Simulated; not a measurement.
# Effective masses and thermopower of a hypothetical litharge-type SnSe monolayer (not the puckered layer of real SnSe)

```
CELL_PARAMETERS angstrom
      5.28595     0.00000     0.00000
      0.00000     5.08264     0.00000
      0.00000     0.00000    18.79633
ATOMIC_POSITIONS crystal
  Sn 0.50000 0.00000 0.56121
  Sn 0.00000 0.50000 0.43879
  Se 0.00000 0.00000 0.50441
  Se 0.50000 0.50000 0.49559
```

Method: PBEsol, rigid bands (plane waves, PAW, scalar-relativistic). Condition of this run: uniaxial strain xx +4 %, other axes clamped. Cell: cell and atoms relaxed with PBEsol, then loaded as said.

```yaml
band_gap: 1.07 eV
electron conductivity mass (300 K, dilute): 0.40 (x), 1.31 (y) mₑ
effective density of states N_c (300 K): 3.6e13 cm⁻²
Seebeck coefficient (mean of x and y), n-type 1.9e12 cm⁻², 300 K: -431 μV/K
```

Rigid bands; masses and Seebeck coefficients take one relaxation time τ for all states and one kind of carrier; polarons and phonon drag are left out. Spin-orbit coupling is left out.
